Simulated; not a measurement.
Take ZnS in the zinc blende structure (space group F-43m, No. 216) as the base.

```yaml
crystal:
  lattice:
    - [0.00000, 2.67832, 2.67832]
    - [2.67832, 0.00000, 2.67832]
    - [2.67832, 2.67832, 0.00000]
  atoms:
    - { symbol: Zn, position: [0.00000, 0.00000, 0.00000] }
    - { symbol: S, position: [0.25000, 0.25000, 0.25000] }
```

Cartesian axes are those of the cell as printed.

Method: PBEsol (PAW, no spin-orbit coupling).

Before the change:

```
Item                   Result
-------------  --------------
Pressure            -0.01 GPa
Band gap              2.09 eV
Gap character     direct at Γ
Electron mass  0.17 mₑ (at Γ)
```

One thing is altered: biaxial strain −0.83 %, plane normal [111], relaxed out of plane (Cartesian); in-plane vectors clamped, the third vector and the atoms free.

Task: How does this affect the out-of-plane strain?

Result: The out-of-plane strain comes out as +0.54 %.

Task: Estimate the effect on the pressure.

Result: The pressure (mean of the normal stresses, compression positive) increases by 0.91 GPa (-0.01 GPa → 0.90 GPa).

Task: Estimate the effect on the band gap.

Result: The band gap rises by 0.018 eV (2.09 eV → 2.10 eV).

Task: What does the calculation give for the gap character after the change?

Result: The gap character stays direct at Γ.

Task: Predict the new electron mass.

Result: The electron mass changes from 0.17 mₑ (at Γ) to 0.16 mₑ out of plane, 0.17 mₑ in plane (at Γ).

Effective masses come from finite differences of ±0.01 Å⁻¹. No phonon test of stability was made. Labels are those of the standard path for the cell's own space group.
